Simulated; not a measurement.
Consider Rh in the fcc (Cu type) structure (space group Fm-3m, No. 225).

```
CELL_PARAMETERS angstrom
      0.00000     1.91503     1.91503
      1.91503     0.00000     1.91503
      1.91503     1.91503     0.00000
ATOMIC_POSITIONS crystal
  Rh 0.00000 0.00000 0.00000
```

Cartesian axes are those of the cell as printed.

Level of theory: PBE, PAW, 420 eV (no SOC).

Base values:

```
Item                            Result
-----------------------------  -------
Shortest interatomic distance  2.708 Å
Band gap                          zero
```

Modification: a free-standing slab of 6 layers (6 atoms, 1 a layer) is cut normal to [111], with 15 Å of vacuum and the in-plane cell held at bulk.

Problem. Predict the new excess energy per area of both faces, change of the spacing d23 from its bulk value of 2.211 Å, shortest interatomic distance, change of the spacing d12 from its bulk value of 2.211 Å and band gap.

Solution. The excess energy per area of both faces (slab less bulk energy over the cell's area: twice a surface energy) is 4.1 J/m² (uncertain by up to 0.2 J/m²); the change of the spacing d23 from its bulk value of 2.211 Å is -0.7 %; the shortest interatomic distance decreases by 0.0337 Å, from 2.708 Å to 2.675 Å; the change of the spacing d12 from its bulk value of 2.211 Å comes out as -1.9 %; the band gap stays zero.

Slab and bulk use different k-meshes, which limits the precision of the excess energy. Stability against distortions was not tested. The final runs are not spin-polarised.
